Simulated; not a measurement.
The parent structure is CdSe in the wurtzite structure (space group P6_3mc, No. 186).

```
CdSe
1.0
    4.38272     0.00000     0.00000
   -2.19136     3.79554     0.00000
    0.00000     0.00000     7.15447
Cd Se
2 2
Direct
  0.66667   0.33333   0.00047
  0.33333   0.66667   0.50047
  0.66667   0.33333   0.62473
  0.33333   0.66667   0.12473
```

Cartesian axes are those of the cell as printed.

Level of theory: PBE, PAW, cutoff 420 eV, spin-orbit coupling left out.

One thing is altered: a free-standing slab of 2 layers (8 atoms, 4 a layer) is cut normal to the y axis, with 15 Å of vacuum and the in-plane cell held at bulk.

**Question.** Predict the new change of the spacing d23 from its bulk value of 2.530 Å.

**Answer.** The change of the spacing d23 from its bulk value of 2.530 Å is +4.0 %.

**Question.** How does this affect the gap character?

**Answer.** The gap character amounts to direct at Γ.

Stability against distortions was not tested. Labels are those of the standard path for the cell's own space group.
